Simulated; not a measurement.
```
CELL_PARAMETERS angstrom
      3.85349     0.00000     0.00000
      0.00000     3.85349     0.00000
      0.00000     0.00000     4.28671
ATOMIC_POSITIONS crystal
  Ti 0.50000 0.50000 0.46720
  Pb 0.00000 0.00000 0.00773
  O  0.50000 0.50000 0.87769
  O  0.50000 0.00000 0.37669
  O  0.00000 0.50000 0.37669
```

No spin polarisation.

Calculations: PBEsol/PAW, spin-orbit coupling left out. Γ-centred 9×9×8 mesh, Fermi–Dirac width 0.05 eV.

Predict the band gap and smallest direct gap.


```json
{
  "band_gap": "1.70 eV",
  "smallest_direct_gap": "2.42 eV"
}
```

Spin-orbit coupling, missing from the scalar runs, can matter with Pb. The cells carry an imposed strain or load. Stability against distortions was not tested. The final runs are not spin-polarised. The cell was made from PbTiO3 (space group P4mm, No. 99) by this change: biaxial strain −0.18 %, plane normal [001], relaxed out of plane.
